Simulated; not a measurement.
AlAs in the zinc blende type, held in plane at the (001) lattices named and relaxed along the normal at PBE; tensile side. Left out are strains over 5 %, unequal in-plane strains and gaps under 0.1 eV.

Levels used, each named beside its values: PBE (plane waves to 420 eV, PAW); HSE06 with spin-orbit coupling (plane waves to 420 eV, PAW). Geometries and values that name no level are of the first. Values not marked SOC have no spin–orbit coupling; PBE gaps are too small against experiment. HSE06 ran on meshes of its own (4×4×3); its edges and gaps are taken over the mesh and over extra points off it, mostly where PBE has its edges.

```tsv
in-plane lattice of	in-plane strain (%)	HSE06+SOC gap (eV)
Ge	0.6600	1.98
AlAs +1 %	1.010	1.95
AlAs +2 %	2.010	withheld
AlAs +3 %	3.010	1.77
InP	4.050	1.68
```

### Question
Fit y = a + b x to the rows shown by least squares, with x the second column and y the third, and predict the withheld row.

### Answer
The fit gives a = 2.039 and b = -0.0889, with a root-mean-square miss of 0.001 on the rows shown. At x = 2.010 it predicts 1.86; the run gives 1.86, a miss of 0.00.
